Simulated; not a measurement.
This concerns the surface energy of the InSe(0001) slab, the mean of its two faces. Reaction: 4 InSe (P6₃/mmc) → cell A.

A: a slab of InSe (P6₃/mmc) cut along (0001), 8 atoms, hexagonal cell of 4.03 Å (14.1 Å²), symmetry P-3m1, 13.8 Å thick under 16 Å of vacuum, in-plane vectors held at the crystal's; planes from bottom to top: (Se | In | In | Se) × 2, in two layers with no bond between them, each held together by In–In bonds; all atoms within 0.5 Å of the crystal's sites, so no reconstruction; the host is a cell from a database of computed structures that this text hasn't matched to a measured one; spin state with PBE: run without spin.

Method: PAW, neutral cells at 0 K with nuclei at rest, on structures from PBE+D3(BJ). The program runs with its default PAW set. Other levels take these structures. HSE06 runs on coarser k-point meshes, mended by the PBE difference between the two meshes. The lattices are those relaxed with PBE+D3(BJ), so at other levels the solids can be strained, which adds to the spread. A dispersion term (D3(BJ), or D4 for r2SCAN) was computed beside these levels and is taken off wherever the name lacks it. The runs are scalar-relativistic, without spin-orbit coupling.

Levels: PBE, PBE+D3(BJ), LDA, r2SCAN, r2SCAN+D4, HSE06.

Q: Do the levels agree on the sign?

A: too close to call: PBE (-0.02), r2SCAN (0.02), HSE06 (-0.01); uphill: PBE+D3(BJ) (0.15), LDA (0.09), r2SCAN+D4 (0.10) (values in J/m²; within 0.05 J/m² of zero counts as too close to call). The levels span 0.17 J/m², from PBE (-0.02) to PBE+D3(BJ) (0.15).
